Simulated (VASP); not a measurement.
BP: energy against volume

BP (zinc blende, F-43m, 11.552 Å³/atom and stress up to 0.01 GPa in the relaxed cell, cube axes along x, y and z) under an equal strain ε along all three axes. PBEsol in VASP (plane waves, PAW), 600 eV, 12×12×12 Γ-centred mesh, Gaussian smearing 0.05 eV; ions are relaxed, or left where forces stay under 0.02 eV/Å, within the symmetry of each cell.

Here V stands for volume and E for E less E0.

| volume (Å³/atom) | E less E0 (meV/atom) | pressure (GPa) |
|---|---|---|
| 10.543 | ? | ? |
| 10.872 | 23.48 | 11.49 |
| 11.040 | 13.07 | 8.35 |
| 11.208 | 5.77 | 5.40 |
| 11.379 | 1.45 | 2.62 |
| 11.552 | 0.00 | 0.00 |
| 11.726 | 1.30 | -2.46 |
| 11.902 | 5.23 | -4.77 |
| 12.079 | 11.69 | -6.94 |
| 12.259 | 20.56 | -8.98 |

**Question.** Using the third-order Birch-Murnaghan form, a cubic in V^(-2/3), estimate the missing E at V = 10.543 from the other rows, showing the fit.

**Answer.** With u = V^(-2/3) - 0.196, the rows have u = 0.007764, 0.005691, 0.003671, 0.001665, -0.000313, -0.002254, -0.004168, -0.006047, -0.007911. Least squares gives E = 0.046 + 250.96·u + 358165·u² - 193544·u³. Residuals (row less fit): -0.014, 0.031, -0.014, -0.006, -0.003, -0.002, -0.006, 0.022, -0.012; standard error 0.020 (degrees of freedom: 5). Its minimum lies at u = -0.000350, so V0 = (0.195650)^(-3/2) = 11.56. There d²E/du² = 716700 and d³E/du³ = -1161000, so B0 = (4/9) × 11.56^(-7/3) × 716700 × 0.160218 = 169 GPa (the last factor turns the table's units into GPa). At the withheld row, u = 0.011981, so E = 0.046 + 250.96 × 0.011981 + 358165 × 0.011981² - 193544 × 0.011981³ = 54.132 meV/atom. The calculation gives 54.14 meV/atom, 0.008 meV/atom above the prediction (0.0 % of the range of E in the table). The row lies outside the fitted rows, so this is an extrapolation. From the scatter of the fitted rows alone, a prediction at this place has a standard error of 0.098 meV/atom, so the miss is 0.1 times that.

Other structures, which can take over under pressure, weren't tried. The same form fitted to the pressure column gives B0' = 3.8. Rows are the converged runs of the series near zero and its far end; series whose fitted rows scatter by over a few per cent of the range, as at a crossing or softening among them, aren't shown in this form.
